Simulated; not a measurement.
The parent structure is CsSnBr3 in the cubic perovskite structure (space group Pm-3m, No. 221).

Space group Pm-3m (No. 221); a = b = c = 5.764 Å, α = β = γ = 90.00°

| atom | site | symmetry | x | y | z |
|---|---|---|---|---|---|
| Cs | 1a | m-3m | 0.0000 | 0.0000 | 0.0000 |
| Sn | 1b | m-3m | 0.5000 | 0.5000 | 0.5000 |
| Br | 3c | 4/mm.m | 0.0000 | 0.5000 | 0.5000 |

Levels (PAW): PBEsol (420 eV, no spin-orbit coupling); HSE06 (420 eV, no spin-orbit coupling).

Its gap is 0.22 eV with PBEsol and 0.70 eV with HSE06.

The change: every lattice vector is shortened by 0.82 %, atoms relaxed at fixed cell.

With PBEsol the gap becomes 0.07 eV.

**Question.** If the HSE06 correction stayed the same, what would the HSE06 gap be, and what does the HSE06 run give?

**Answer.** A rigid correction of +0.48 eV gives 0.55 eV. The HSE06 run gives 0.53 eV, so the two effects roughly add.

Single points use the geometry relaxed with PBEsol. HSE06 was sampled on its mesh, a few special points and the semilocal edge points, so its gap is an upper bound. The cells carry an imposed strain or load. Stability against distortions was not tested. Many cubic perovskites are stable only at high temperature; tilts and polar distortions were not tested. A zero or small gap of CsSnBr3 can be the functional's error rather than a property of the material.
